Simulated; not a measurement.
Take Ta$_{2}$O$_{5}$ (space group Pmmm, No. 47; a = 3.6700 Å, b = 3.8590 Å, c = 6.4332 Å; a cell from a computed database, its experimental status unchecked) as the base.

Computed with PBEsol (PAW, spin-orbit coupling left out).

Before the change:

```
Item                                     Value
-----------------------------  ---------------
Volume per atom                       13.02 Å³
Smallest direct gap                    0.53 eV
Width of the top valence band          1.55 eV
Band gap                               0.32 eV
```

It is then changed as follows: a hydrostatic pressure of 0.7 GPa.

**Question.** What does the calculation give for the volume per atom after the change?

**Answer.** The volume per atom decreases by 0.043 Å³ (13.02 Å³ → 12.97 Å³).

**Question.** What does the calculation give for the smallest direct gap after the change?

**Answer.** The smallest direct gap is still 0.53 eV.

**Question.** What happens to the width of the top valence band?

**Answer.** The width of the top valence band stays essentially unchanged (1.55 eV against 1.56 eV).

**Question.** Predict the new band gap.

**Answer.** The band gap is nearly the same (0.32 eV against 0.33 eV).

Spin-orbit coupling, missing from the scalar runs, can matter with Ta. Load acts through the strain it causes; cell and atoms are relaxed under it. Stability against distortions was not tested.
